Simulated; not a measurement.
The parent structure is ZrO₂ (space group P4_2/nmc, No. 137; a = 3.5844 Å, c = 5.1771 Å).

The other end (x = 1) is HfO$_{2}$ (space group P4_2/nmc, No. 137): 10.96 Å³/atom, gap 4.57 eV; this end may not be an ambient phase.

Computed with PBEsol (PAW; 420 eV plane waves; no spin-orbit coupling).

Before the change:

- Volume per atom: 11.09 Å³
- Band gap: 4.00 eV

One thing is altered: a fraction x = 0.75 of the Zr sites is given to Hf, ordered in a cell of 12 atoms (starting symmetry Pmm2) and fully relaxed.

Starting cell:

```xyz
12
Lattice="-3.5738 0.0000 0.0000 0.0000 0.0000 -5.1618 0.0000 -7.1476 0.0000" Properties=species:S:1:pos:R:3 pbc="T T T"
Hf     0.0000     0.0000     0.0000
Hf     0.0000    -3.5738     0.0000
Zr    -1.7869    -5.3607    -2.5809
Hf    -1.7869    -1.7869    -2.5809
O      0.0000    -5.3607    -4.1218
O      0.0000    -1.7869    -4.1218
O      0.0000    -5.3607    -1.5409
O      0.0000    -1.7869    -1.5409
O     -1.7869     0.0000    -3.6208
O     -1.7869    -3.5738    -3.6208
O     -1.7869     0.0000    -1.0399
O     -1.7869    -3.5738    -1.0399
```

Q: Predict the new volume per atom, band gap and gap character.

A: The volume per atom falls by 0.10 Å³, from 11.09 Å³ to 10.99 Å³; the band gap rises by 0.38 eV to 4.38 eV; the gap character (in this cell's own zone, which can be folded) comes out as indirect, U → Γ.

These are small ordered cells, not random alloys; other orderings at the same x differ. With Hf present, leaving out spin-orbit coupling can change the band edges. Whether these cells are dynamically stable was not tested. This is not the structure that ZrO2 has at room temperature and ambient pressure. This is not the structure that HfO2 has at room temperature and ambient pressure. k-point labels follow each cell's own Brillouin zone.
